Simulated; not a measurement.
Base system: MoS$_{2}$ (space group P6_3/mmc, No. 194; layered, stacked along the Cartesian z axis).

```
MoS2
1.0
    3.10900     0.00000     0.00000
   -1.55450     2.69247     0.00000
    0.00000     0.00000    11.70898
Mo S
2 4
Cartesian
  1.55450   0.89749   2.92725
  0.00000   1.79498   8.78174
  1.55450   0.89749  10.34497
  0.00000   1.79498   4.49048
  0.00000   1.79498   1.36401
  1.55450   0.89749   7.21850
```

Cartesian axes are those of the cell as printed.

All numbers come from an electronic-structure code, PBEsol-D3(BJ), PAW, cutoff 420 eV, no SOC.

Before the change:

The hole mass comes out as 1.1 mₑ along c, 0.50 mₑ across (at Γ).

Modification: the cell is compressed by 1.20 % along z with no lateral relaxation; the atoms relax in the strained cell.

Task: What happens to the hole mass?

Result: The hole mass becomes 1.3 mₑ along z, 0.44 mₑ across (at Γ) (base: 1.1 mₑ along c, 0.50 mₑ across (at Γ)).

Task: Estimate the effect on the energy relative to the base.

Result: The energy increases by 0.8 meV/atom.

The levels and masses belong to the bands next to the band gap. Masses are band curvatures over ±0.01 Å⁻¹ around the edge. Whether these cells are dynamically stable was not tested.
